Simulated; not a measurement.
Start of a relaxation of Hf-slab on MoSe2 (a run towards one local minimum of the spacing) (MoSe2 trigonal-prismatic (1H); facing atoms over hollows or bridges; layers strained to one cell):

```yaml
crystal:
  lattice:
    - [3.28228, 0.00000, 0.00000]
    - [-1.64114, 2.84254, 0.00000]
    - [0.00000, 0.00000, 31.74000]
  atoms:
    - { symbol: Se, position: [0.66667, 0.33333, 0.28355] }
    - { symbol: Mo, position: [0.33333, 0.66667, 0.33617] }
    - { symbol: Se, position: [0.66667, 0.33333, 0.38878] }
    - { symbol: Hf, position: [0.00000, 0.00000, 0.48015] }
    - { symbol: Hf, position: [0.66667, 0.33333, 0.55892] }
    - { symbol: Hf, position: [0.00000, 0.00000, 0.63768] }
    - { symbol: Hf, position: [0.66667, 0.33333, 0.71645] }
```

Method: PBE (plane waves to 420 eV, PAW). No spin–orbit coupling; the runs are not spin-polarised. Its k-point mesh 15×15×1, Fermi–Dirac width 0.05 eV. A dipole correction is on.

Without a dispersion term the force test is met over a range of spacings. Held fixed: the whole cell; x and y of atoms 6, 7 are held; free forces relaxed under 0.012 eV/Å.

Q: What does it relax into, and how much energy is released?

A: The energy falls by 0.292 eV, and the end has space group P3m1, which the start had and the run cannot lower; the largest move of an atom within the cell is 0.421 Å (Se3).

```yaml
crystal:
  lattice:
    - [3.28228, 0.00000, 0.00000]
    - [-1.64114, 2.84254, 0.00000]
    - [0.00000, 0.00000, 31.74000]
  atoms:
    - { symbol: Se, position: [0.66667, 0.33333, 0.29190] }
    - { symbol: Mo, position: [0.33333, 0.66667, 0.34436] }
    - { symbol: Se, position: [0.66667, 0.33333, 0.40204] }
    - { symbol: Hf, position: [0.00000, 0.00000, 0.47502] }
    - { symbol: Hf, position: [0.66667, 0.33333, 0.54995] }
    - { symbol: Hf, position: [0.00000, 0.00000, 0.63262] }
    - { symbol: Hf, position: [0.66667, 0.33333, 0.70581] }
```
